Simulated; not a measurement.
# Lattice constant a of CdS (Fm-3m, No. 225, conventional cubic cell of 8 atoms; start mp-1181862; high-pressure phase, here relaxed to zero pressure) at several levels of theory

No measured value is used here.

| level (code) | value (Å) |
|---|---|
| PBEsol | 5.397 |
| PBE-D3(BJ) | 5.421 |
| r²SCAN | (withheld) |
| r²SCAN+rVV10 | 5.428 |

**Question.** Fill in the missing entries.

**Answer.** 
- r²SCAN, value (Å): 5.454

PBE-D3(BJ): the relaxation could not lower the start's symmetry, so the cell can be a saddle point above a distorted one. Cutoffs differ between the levels. The program's density-functional and Hartree–Fock values are scalar-relativistic unless marked +SOC, with PAW data made under PBE.

A start named mp-… is a Materials Project structure, which need not be a measured phase.
